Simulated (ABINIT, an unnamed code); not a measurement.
An unnamed-code input for a self-consistent single point of SnBr2 (P4_2/mnm, 6 atoms in the cell) (DFT, LDA (PW92), plane waves, PAW files made with PBE):

Unnamed-code input:
```yaml
crystal:
  lattice:
    - [6.97862400, 0.00000000, 0.00000000]
    - [0.00000000, 6.97862400, 0.00000000]
    - [0.00000000, 0.00000000, 4.38298900]
  atoms:
    - { symbol: Sn, position: [0.00000000, 0.00000000, 0.00000000] }
    - { symbol: Sn, position: [0.50000000, 0.50000000, 0.50000000] }
    - { symbol: Br, position: [0.29866000, 0.29866000, 0.00000000] }
    - { symbol: Br, position: [0.70134000, 0.70134000, 0.00000000] }
    - { symbol: Br, position: [0.20134000, 0.79866000, 0.50000000] }
    - { symbol: Br, position: [0.79866000, 0.20134000, 0.50000000] }
basis:
  ecutwfc: 420.0
kpoints:
  mp_grid:
    grid: [3, 3, 4]
hamiltonian:
  xc: lda
  pseudopotentials:
    paw: { folder: ./paw }
    kind: paw
scf:
  occupations:
    method: fixed
output:
  forces: true
  eigenvalues: true
  stress: true
```

**Question.** Translate this input to ABINIT.

**Answer.** One input that does it (others would too):

```
# SnBr2, JTH v2.0 LDA PAW
pp_dirpath "./"
pseudos "Sn.LDA_PW-JTH.xml, Br.LDA_PW-JTH.xml"
acell 6.9786240000 6.9786240000 4.3829890000 Angstrom
rprim
         1.0000000000    0.0000000000    0.0000000000
         0.0000000000    1.0000000000    0.0000000000
         0.0000000000    0.0000000000    1.0000000000
natom 6
ntypat 2
znucl 50 35
typat 1 1 2 2 2 2
xcart
         0.0000000000    0.0000000000    0.0000000000
         6.5938440434    6.5938440434    4.1413244086
         3.9386349240    3.9386349240    0.0000000000
         9.2490531628    9.2490531628    0.0000000000
         2.6552091194   10.5324789674    4.1413244086
        10.5324789674    2.6552091194    4.1413244086
ecut 544 eV
pawecutdg 1088 eV
pawxcdev 0
occopt 1
nband 32
kptopt 1
ngkpt 3 3 4
nshiftk 1
shiftk 0 0 0
nstep 50
tolvrs 1.0e-11
diemac 9
prtwf 0
prtden 0
```

Basis, cutoffs, solver keys and any potentials are the target program's own. This input uses DFT, LDA (PW92), plane waves, PAW (JTH v2.0 LDA PAW). LDA parametrisations can differ slightly between programs.

The starting cell comes from a database of computed structures (which also holds hypothetical and non-ambient phases and stackings), without a prior relaxation at this level. Its lattice was rescaled by a random factor within 2.5 % of one.
